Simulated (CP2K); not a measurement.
Worked example: self-consistent single point of black phosphorus (P, Cm with one atom displaced, 4 atoms in the cell) in CP2K.

Method: PBE, GPW, DZVP-MOLOPT-SR-GTH basis, GTH-PBE potentials (GTH_POTENTIALS) in CP2K.

The change in words: lattice scaled by 0.98; KPOINTS/SCHEME: MONKHORST-PACK 4 4 3 → MONKHORST-PACK 6 6 5. Reference geometry:
```yaml
crystal:
  lattice:
    - [5.46767, 0.00000, 0.00000]
    - [-4.47576, 3.14053, 0.00000]
    - [0.00000, 0.00000, 4.35810]
  atoms:
    - { symbol: P, position: [0.10170, 0.89830, 0.93087] }
    - { symbol: P, position: [0.39830, 0.60170, 0.41940] }
    - { symbol: P, position: [0.60170, 0.39830, 0.58060] }
    - { symbol: P, position: [0.89830, 0.10170, 0.08060] }
```

Reference input (self-consistent single point, DFT PBE, GPW, DZVP-MOLOPT-SR-GTH basis, GTH-PBE potentials (GTH_POTENTIALS)): CUTOFF = 400 Ry; REL_CUTOFF = 50 Ry; SMEAR/METHOD = FERMI_DIRAC; ELECTRONIC_TEMPERATURE = 580.23 K; KPOINTS/SCHEME = MONKHORST-PACK 4 4 3; GAMMA_CENTERED = T; XC_FUNCTIONAL = PBE; P/BASIS_SET = DZVP-MOLOPT-SR-GTH-q5; P/POTENTIAL = GTH-PBE-q5; METHOD = GPW; EPS_DEFAULT = 1e-10; NGRIDS = 5. This run's input differs from it in these lines:

```diff
@@ -39,3 +39,3 @@
     &KPOINTS
-      SCHEME MONKHORST-PACK 4 4 3
+      SCHEME MONKHORST-PACK 6 6 5
       GAMMA_CENTERED T
@@ -63,5 +63,5 @@
     &CELL
-      A 5.46767000 0.00000000 0.00000000
-      B -4.47576500 3.14053200 0.00000000
-      C 0.00000000 0.00000000 4.35810000
+      A 5.35831600 0.00000000 0.00000000
+      B -4.38625000 3.07772000 0.00000000
+      C 0.00000000 0.00000000 4.27093800
       PERIODIC XYZ
```

The program printed (abridged):

```
 SCF WAVEFUNCTION OPTIMIZATION

  Step     Update method      Time    Convergence         Total energy    Change
     1 NoMix/Diag. 0.30E+00      -     0.54444749       -26.7890545117 -2.68E+01
     2 Broy./Diag. 0.30E+00      -     0.01014796       -26.2165501216  5.73E-01
     3 Broy./Diag. 0.30E+00      -     0.02010072       -26.3104848472 -9.39E-02
     4 Broy./Diag. 0.30E+00      -     0.00169099       -26.3689309945 -5.84E-02
     5 Broy./Diag. 0.30E+00      -     0.00076982       -26.3568944435  1.20E-02
     6 Broy./Diag. 0.30E+00      -     0.00046304       -26.3501260419  6.77E-03
   [... 2 lines left out ...]
     9 Broy./Diag. 0.30E+00      -     0.00000998       -26.3482838240 -1.06E-04
    10 Broy./Diag. 0.30E+00      -     0.00000127       -26.3483229222 -3.91E-05
    11 Broy./Diag. 0.30E+00      -     0.00000117       -26.3483297187 -6.80E-06
    12 Broy./Diag. 0.30E+00      -     0.00000009       -26.3483300733 -3.55E-07
  *** SCF run converged in    12 steps ***

  Overlap energy of the core charge distribution:               0.00000000044220
  Self energy of the core charge distribution:                -65.60343994741353
  Core Hamiltonian energy:                                     14.46227984096954
  Hartree energy:                                              31.62108425178939
  Exchange-correlation energy:                                 -6.82812658868011
  Electronic entropic energy:                                  -0.00012763040748
  Fermi energy:                                                 0.26516857188159

  Total energy:                                               -26.34833007326658
  Total energy (extrapolated to T->0):                        -26.34826625806284

   [... lines left out ...]

 STRESS| Analytical stress tensor [bar]
 STRESS|                        x                   y                   z
 STRESS|      x        9.94787874600E+04   3.59243822085E+03  -6.60424173733E+03
 STRESS|      y        3.59243822085E+03   1.09717599464E+05   2.08581988391E+03
 STRESS|      z       -6.60424173733E+03   2.08581988391E+03   7.57235334995E+04
 STRESS| 1/3 Trace                                             9.49733068078E+04
```

The run converged in 12 iterations. Against the reference run the free energy rises by 17.0 meV/atom, the pressure goes from 3.48 to 9.50 GPa, the largest force goes from 0.640 to 0.959 eV/Å and no clean gap remains on the mesh (levels overlap or are partly filled), against 0.32 eV before. The lattice and the k-mesh changed together, so these differences mix the effect of compression with that of the denser mesh.

The starting cell has typed, rounded lattice constants, without a prior relaxation at this level. Its lattice was rescaled by up to half a per cent. One atom was moved a little off its site on purpose. For this run, on top of that: lattice scaled by 0.98. Values carry the incompleteness of an atom-centred basis. With a pressure of about 9 GPa the cell is away from its equilibrium volume at this level.
